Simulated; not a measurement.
**A computed series for SrO: response to strain**

Base system: SrO in the rock salt structure (space group Fm-3m, No. 225).

```xyz
2
Lattice="0.0000 2.5975 2.5975 2.5975 0.0000 2.5975 2.5975 2.5975 0.0000" Properties=species:S:1:pos:R:3 pbc="T T T"
O      0.0000     0.0000     0.0000
Sr     2.5975     2.5975     2.5975
```

Cartesian axes are those of the cell as printed.

Strains are applied to the cell and any free atomic positions relax; under stress the whole cell relaxes.

Calculations: PBE/PAW, without spin-orbit coupling.

Candidates:
(a) isotropic strain −4.77 %
(b) strain tensor (xx, yy, zz, yz, xz, xy) = (+0.98, −0.26, −0.02, +0.16, +1.86, −0.34) %
(c) uniaxial stress, 5 GPa compression along z
(d) isotropic strain +4.38 %

Notes on the quantities. energy relative to the base: free energy F.

Order them by energy relative to the base, lowest first.

(b) strain tensor (xx, yy, zz, yz, xz, xy) = (+0.98, −0.26, −0.02, +0.16, +1.86, −0.34) % (+4.9 meV/atom), (c) uniaxial stress, 5 GPa compression along z (+7.7 meV/atom), (d) isotropic strain +4.38 % (+69 meV/atom), (a) isotropic strain −4.77 % (+112 meV/atom)…

Beyond what the load breaks, stability against distortions was not tested.
